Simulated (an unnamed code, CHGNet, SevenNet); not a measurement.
# Rutile RuO2: properties by level of theory

Reference values: lattice constant a 4.497 Å (measured, room temperature, no zero-point or thermal correction; as tabulated in Hiroi (2015), arXiv:1503.02262); lattice parameter c 3.105 Å (measured, room temperature, no zero-point or thermal correction; as tabulated in Hiroi (2015), arXiv:1503.02262).

```tsv
level (code)	lattice constant a (Å)	c axis length (Å)
CHGNet-r²SCAN	4.457	3.138
SevenNet-0	4.548	3.134
RPBE (unnamed code)	4.562	3.132
PBE-D4 (unnamed code)	4.496	3.111
```

Differences from the reference values (errors of the level alone only where the reference is corrected to a static lattice):

| level | lattice constant a (%) | lattice parameter c (%) |
|---|---|---|
| CHGNet-r²SCAN | -0.89 | +1.06 |
| SevenNet-0 | +1.13 | +0.93 |
| RPBE | +1.45 | +0.87 |
| PBE-D4 | -0.02 | +0.19 |

Nearest: lattice constant a, not ranked (reference at room or unstated temperature); lattice parameter c, not ranked (reference at room or unstated temperature).

Machine-learned potentials (CHGNet-r²SCAN, SevenNet-0) are trained on DFT data: a solid inside that data is no test of them.

The unnamed code's density-functional and Hartree–Fock values are scalar-relativistic unless marked +SOC, with PAW data made under PBE.

The crystal itself was run without spin with RPBE, PBE-D4; a magnetic state was not tried in these runs.

Differences are worked out from the printed values.

Static lattice: no zero-point or thermal effects.

The unnamed code is a program for electronic structure.
